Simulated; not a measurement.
# What pressure 1.8 GPa does to TaS2

Take TaS$_{2}$ (space group R3m, No. 160; a = 3.301 Å, c = 17.877 Å (hexagonal axes); a cell from a computed database, its experimental status unchecked; layered, stacked along the Cartesian z axis) as the base.

It is then changed as follows: a hydrostatic pressure of 1.8 GPa.

Method: PBE-D3(BJ) (PAW; 420 eV plane waves; no spin-orbit coupling), earlier PAW set. Settings: 16×16×16 k-points, 0.05 eV Fermi–Dirac smearing.

- Volume per atom: 18.11 Å³ (base 18.74 Å³)
- Density: 7.49 g/cm³ (base 7.24 g/cm³)
- Lattice parameter a: 3.282 Å (base 3.301 Å)
- c/a ratio: 5.321 (base 5.416)
- Shortest interatomic distance: 2.457 Å (base 2.465 Å)
- Enthalpy H = E + PV relative to the base's energy: +0.21 eV/atom
- Band gap: zero (base zero)

Final structure:

```yaml
crystal:
  lattice:
    - [1.64121, 0.94755, 5.82223]
    - [-1.64121, 0.94755, 5.82223]
    - [0.00000, -1.89510, 5.82223]
  atoms:
    - { symbol: Ta, position: [0.16662, 0.16662, 0.16662] }
    - { symbol: S, position: [0.58995, 0.58995, 0.58995] }
    - { symbol: S, position: [0.41043, 0.41043, 0.41043] }
```

Load acts through the strain it causes; cell and atoms are relaxed under it. Whether these cells are dynamically stable was not tested. The final runs are not spin-polarised. An odd electron count without spin: TaS2. TaS2 has a high density of states at the Fermi level and may be magnetic at this level.
